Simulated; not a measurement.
**A computed series for GaP: response to strain**

Take GaP in the zinc blende structure (space group F-43m, No. 216) as the base.

```
CELL_PARAMETERS angstrom
      0.00000     2.75299     2.75299
      2.75299     0.00000     2.75299
      2.75299     2.75299     0.00000
ATOMIC_POSITIONS crystal
  Ga 0.00000 0.00000 0.00000
  P  0.25000 0.25000 0.25000
```

Cartesian axes are those of the cell as printed.

Strains are applied to the cell and any free atomic positions relax; under biaxial strain the out-of-plane vector relaxes too.

Method: PBE (PAW; 420 eV plane waves; without spin-orbit coupling).

Notes on the quantities. pressure: mean of the normal stresses, compression positive.

```tsv
case	pressure	band gap	gap character
base	0.01 GPa	1.58 eV	direct at Γ
biaxial strain −2.50 %, plane normal [111], relaxed out of plane	3.35 GPa	1.40 eV	?
biaxial strain −2.08 %, plane normal [111], relaxed out of plane	2.75 GPa	1.46 eV	?
biaxial strain −0.83 %, plane normal [111], relaxed out of plane	1.05 GPa	1.55 eV	indirect, Γ → L
biaxial strain −0.42 %, plane normal [111], relaxed out of plane	0.52 GPa	1.57 eV	indirect, Γ → L
biaxial strain +0.42 %, plane normal [111], relaxed out of plane	?	1.48 eV	–
biaxial strain +0.83 %, plane normal [111], relaxed out of plane	-0.97 GPa	1.38 eV	indirect, Γ → T
biaxial strain +1.25 %, plane normal [111], relaxed out of plane	-1.44 GPa	1.28 eV	indirect, Γ → T
biaxial strain +2.08 %, plane normal [111], relaxed out of plane	-2.31 GPa	1.11 eV	indirect, Γ → T
biaxial strain +2.50 %, plane normal [111], relaxed out of plane	-2.73 GPa	1.02 eV	indirect, Γ → T
```

Task: Fill in the withheld entries from the trend.

Result: 
- biaxial strain −2.50 %, plane normal [111], relaxed out of plane, gap character: indirect, Γ → F
- biaxial strain −2.08 %, plane normal [111], relaxed out of plane, gap character: indirect, Γ → F–Γ (13 % along)
- biaxial strain +0.42 %, plane normal [111], relaxed out of plane, pressure: -0.50 GPa

No phonon test of stability was made. The real GaP has an indirect gap at ambient pressure; PBE orders its close-lying valleys differently. Labels are those of the standard path for the cell's own space group.
